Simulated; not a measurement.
A periodic model of amorphous Hf33O66 on monolayer 1H MoS2 (0001): Atoms 1 to 36 are the crystal's; the lateral cell is the crystal's, and c was held. No test for moments was run.

```
CELL_PARAMETERS angstrom
      9.55396     0.00000     0.00000
      0.00000    11.03196     0.00000
      0.00000     0.00000    20.87811
ATOMIC_POSITIONS crystal
  Mo 0.01283 0.10586 0.08877
  Mo 0.18077 0.35595 0.08925
  Mo 0.01415 0.60538 0.08961
  Mo 0.17988 0.85642 0.08895
  Mo 0.34674 0.10616 0.08850
  Mo 0.51352 0.35631 0.08854
  Mo 0.34724 0.60607 0.08924
  Mo 0.51296 0.85676 0.08846
  Mo 0.67927 0.10616 0.08814
  Mo 0.84711 0.35583 0.08937
  Mo 0.68036 0.60560 0.08922
  Mo 0.84660 0.85599 0.08844
  S  0.17933 0.02365 0.01378
  S  0.01365 0.27363 0.01457
  S  0.18127 0.52297 0.01543
  S  0.01453 0.77228 0.01481
  S  0.51276 0.02364 0.01354
  S  0.34710 0.27330 0.01352
  S  0.51378 0.52350 0.01414
  S  0.34597 0.77358 0.01360
  S  0.84632 0.02315 0.01369
  S  0.68091 0.27410 0.01388
  S  0.84755 0.52254 0.01473
  S  0.67903 0.77243 0.01417
  S  0.18034 0.02361 0.16346
  S  0.01427 0.27260 0.16397
  S  0.18128 0.52302 0.16450
  S  0.01310 0.77343 0.16376
  S  0.51311 0.02345 0.16348
  S  0.34752 0.27288 0.16362
  S  0.51370 0.52292 0.16395
  S  0.34699 0.77398 0.16361
  S  0.84462 0.02361 0.16270
  S  0.67903 0.27304 0.16335
  S  0.84686 0.52295 0.16437
  S  0.67972 0.77388 0.16335
  Hf 0.36027 0.14926 0.38296
  Hf 0.07802 0.39072 0.82041
  Hf 0.68509 0.04374 0.46006
  Hf 0.43569 0.54076 0.77565
  Hf 0.36629 0.99472 0.51723
  Hf 0.57141 0.99050 0.77847
  Hf 0.79910 0.19565 0.82776
  Hf 0.03339 0.67727 0.84191
  Hf 0.16394 0.64772 0.70461
  Hf 0.16737 0.35348 0.65937
  Hf 0.41113 0.21521 0.83120
  Hf 0.42301 0.66989 0.50135
  Hf 0.55231 0.27905 0.66986
  Hf 0.77576 0.49703 0.71915
  Hf 0.89419 0.84928 0.35235
  Hf 0.66339 0.30567 0.35075
  Hf 0.41998 0.82260 0.66018
  Hf 0.99243 0.41280 0.39561
  Hf 0.37396 0.32113 0.52726
  Hf 0.35079 0.81673 0.84465
  Hf 0.74723 0.70375 0.56638
  Hf 0.05416 0.51613 0.54054
  Hf 0.14079 0.99509 0.63665
  Hf 0.12580 0.03745 0.83174
  Hf 0.64048 0.60123 0.38693
  Hf 0.88176 0.89280 0.72185
  Hf 0.32001 0.48281 0.38991
  Hf 0.77870 0.29120 0.53790
  Hf 0.97723 0.12200 0.33923
  Hf 0.90295 0.19423 0.67953
  Hf 0.71982 0.98853 0.59985
  Hf 0.11012 0.79263 0.49802
  Hf 0.66971 0.73075 0.84885
  O  0.67764 0.23464 0.43995
  O  0.78889 0.07016 0.75223
  O  0.38095 0.64827 0.69115
  O  0.58022 0.33116 0.56530
  O  0.11747 0.17232 0.64269
  O  0.90981 0.32932 0.61405
  O  0.79790 0.81846 0.64037
  O  0.21988 0.65226 0.53867
  O  0.79250 0.46893 0.37184
  O  0.55834 0.44491 0.70583
  O  0.94765 0.68564 0.53374
  O  0.55664 0.04959 0.54355
  O  0.90057 0.33847 0.85864
  O  0.40248 0.48922 0.49277
  O  0.11206 0.52941 0.87951
  O  0.81858 0.11491 0.52727
  O  0.19552 0.81127 0.65957
  O  0.19568 0.22512 0.83949
  O  0.07592 0.99870 0.74169
  O  0.03523 0.29738 0.73486
  O  0.00440 0.24090 0.41171
  O  0.91829 0.01360 0.64238
  O  0.48236 0.01597 0.42580
  O  0.04140 0.79332 0.40926
  O  0.24468 0.67275 0.79683
  O  0.50985 0.19727 0.32351
  O  0.93963 0.08189 0.86327
  O  0.58686 0.94927 0.67783
  O  0.85400 0.70385 0.88668
  O  0.73297 0.73577 0.34257
  O  0.73993 0.88422 0.51702
  O  0.08515 0.52867 0.64034
  O  0.66227 0.60181 0.77798
  O  0.70759 0.17082 0.63507
  O  0.32132 0.83066 0.47802
  O  0.84001 0.00589 0.39495
  O  0.52190 0.75024 0.58139
  O  0.13096 0.51337 0.44814
  O  0.15616 0.44214 0.33485
  O  0.24385 0.45616 0.73878
  O  0.00047 0.75502 0.74887
  O  0.52681 0.45760 0.34723
  O  0.44086 0.38995 0.83005
  O  0.72524 0.85009 0.78035
  O  0.96511 0.53590 0.77136
  O  0.60641 0.14178 0.85337
  O  0.36164 0.29230 0.63280
  O  0.18341 0.37362 0.55800
  O  0.83292 0.23796 0.30570
  O  0.14127 0.85542 0.86419
  O  0.46996 0.65872 0.85670
  O  0.64759 0.63599 0.48250
  O  0.34629 0.02438 0.83714
  O  0.97091 0.95671 0.28963
  O  0.42757 0.65013 0.40186
  O  0.35577 0.31592 0.42165
  O  0.29989 0.15382 0.49321
  O  0.47479 0.16731 0.74271
  O  0.18909 0.11270 0.33674
  O  0.89526 0.42357 0.49401
  O  0.41743 0.86096 0.75654
  O  0.55096 0.88274 0.86649
  O  0.12270 0.95201 0.54224
  O  0.76896 0.56973 0.63249
  O  0.34724 0.98308 0.61590
  O  0.76194 0.30733 0.73775
```

Computed with PBE, scalar-relativistic without spin-orbit coupling (plane waves to 420 eV, PAW).

The film was packed at random, melted and quenched on the CHGNet potential while the crystal's atoms were held, annealed with the faces free, and all was then relaxed with DFT. O atoms were pushed apart under 1.9 Å during the dynamics, to hinder bonds among them. The hot cell started wider than the set density and was brought back towards it in steps. It is the lowest in DFT energy of 8 quenches. It is a model cell: composition and starting density were chosen by hand. No dispersion term was used.

Cut-offs for bonds: Mo-Mo 3.04 Å, Mo-S 2.67 Å, Mo-Hf 3.19 Å, Mo-O 2.42 Å, S-S 2.46 Å, S-Hf 2.83 Å, S-O 2.05 Å, Hf-Hf 3.34 Å, Hf-O 2.76 Å, O-O 1.58 Å. Two cations that share two anions don't count as bonded, nor two that share one unless they lie closer than Mo-Mo 2.95 Å, Mo-S 2.60 Å, Mo-Hf 3.10 Å, S-S 2.25 Å, S-Hf 2.75 Å, Hf-Hf 3.25 Å.

Which bonds join crystal and film, and how many per nm² of interface (two interfaces a cell)?

No bonds within the cut-offs: the film rests on the crystal without bonds.

Give the coordination and bond lengths of the film's atoms.


| Property | Value |
|---|---|
| Mean coordination of Hf by anions | 5.82 (1 with 4, 11 with 5, 15 with 6, 5 with 7, 1 with 8) |
| Mean coordination of O | 2.91 (14 with 2, 44 with 3, 8 with 4) |
| Mean Hf-O bond | 2.116 Å (spread 0.127 Å, 192 counted) |
| Bond angle at Hf | mean 102.9°, spread 28.0° |
| Bond angle at O | mean 114.6°, spread 19.4° |
